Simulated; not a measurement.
System: LiAlO2 (R-3m, No. 166; structure not from a measured cell). Method: HSE06 (PAW).

Numerical settings: plane-wave cutoff 500 eV, 8×8×8 k mesh, gaussian smearing 0.02 eV, scalar-relativistic PAW data made under PBE.

Cell (relaxed with r²SCAN):

```xyz
4
Lattice="1.3984 0.8073 4.7206 -1.3984 0.8073 4.7206 0.0000 -1.6147 4.7206" Properties=species:S:1:pos:R:3 pbc="T T T"
Li     0.0000     0.0000     0.0000
Al     0.0000     0.0000     7.0808
O      0.0000     0.0000     3.3769
O      0.0000     0.0000    10.7847
```

Estimate the band gap that the calculation returns.


band gap: 8.46 eV (on the SCF k mesh)

Note: cell and atoms aren't relaxed at this level (largest force component 0.04 eV/Å, pressure -0.7 GPa).

Static lattice: no zero-point or thermal effects.

The program is a first-principles code.
